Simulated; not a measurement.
# Step by step: formation energy of K2Sn2O3 (I2₁3) from the elements

Subject: the formation energy of K2Sn2O3 (I2₁3) from the elements. Reaction: 2 Sn (white tin) + 2 K (bcc) + 3/2 O2 (gas) → K2Sn2O3 (I2₁3). The sign is products less reactants. The value is per atom of the solid.

K2Sn2O3 (I2₁3), 14 atoms in the cell; this is a cell from a database of computed structures that this text hasn't matched to a measured one. Conventional cell: a = b = c = 8.5101 Å, α = β = γ = 90.00°.

Setting: static, neutral cells (PAW) whose structures rest at the PBE level. The program runs with its default PAW set. A dispersion term (D3(BJ), or D4 for r2SCAN) was computed beside these levels and is taken off wherever the name lacks it. The runs are scalar-relativistic, without spin-orbit coupling.

Total energies of the cells in eV, at zero smearing width. They compare only within one column; the weights balance every element.

```csv
cell,atoms,weight,PBE
K2Sn2O3 (I2₁3),14,+1,-33657.92074
Sn (white tin),2,−2,-12048.34329
K (bcc),1,−4,-1537.78405
O2 (gas),2,−3,-1129.93688
```

PBE: (-33657.92074) − 2 × (-12048.34329) − 4 × (-1537.78405) − 3 × (-1129.93688) = -20.287 eV; dividing by 14 atoms gives -1.45 eV/atom.

What follows from the PBE value: A formula unit of K2Sn2O3 has 7 atoms, so it forms with -1.4491 × 7 = -10.144 eV, or -978.7 kJ/mol at 96.485 kJ/mol per eV.
